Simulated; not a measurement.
**CrO2 in the rutile structure (space group P4_2/mnm, No. 136; ferromagnetic)**

Space group P4₂/mnm (No. 136); a = b = 4.445 Å, c = 2.921 Å, α = β = γ = 90.00°

```json
[
 {"atom": "Cr", "site": "2a", "symmetry": "m.mm", "x": "0.0000", "y": "0.0000", "z": "0.0000"},
 {"atom": "O", "site": "4f", "symmetry": "m.2m", "x": "0.3036", "y": "0.3036", "z": "0.0000"}
]
```

Computed with PBE, PAW, 420 eV (without spin-orbit coupling), earlier PAW set. Γ-centred 11×11×16 mesh, Fermi–Dirac width 0.05 eV.

```json
{
  "volume_per_atom": "9.62 Å³",
  "density": "4.83 g/cm³",
  "band_gap": "zero",
  "magnetic_state": "ferromagnetic",
  "total_energy": "-1504.470 eV/atom (σ→0; compares only within this code and set-up)"
}
```

Stability against distortions was not tested. No Hubbard U is applied and the magnetic state is the run's own (CrO2 ferromagnetic); other magnetic orders, such as the antiferromagnetic one with opposite moments on the cell's two Cr atoms, were not tried and can change the gap.
